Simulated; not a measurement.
The parent structure is Li2S in the anti-fluorite structure (space group Fm-3m, No. 225; a = 5.706 Å). Axes: x, y, z lie along the cube axes.

Calculations: PBE, PAW, 420 eV (no SOC).

Modification: the cell is compressed by 1.50 % along z with no lateral relaxation; the atoms relax in the strained cell.

Task: Predict the stress tensor and what it implies for the stiffness.

Result: Stress of the strained cell less that of the base (GPa, compression positive):
```
   0.30    0.00    0.00
   0.00    0.30    0.00
   0.00    0.00    1.29
```

Then −Δσ_ii/ε with ε = -0.0150 gives secant stiffness values (nonlinear terms included at this strain): C33 ≈ 86 GPa, C13 ≈ 20 GPa and C23 ≈ 20 GPa.

No phonon test of stability was made.
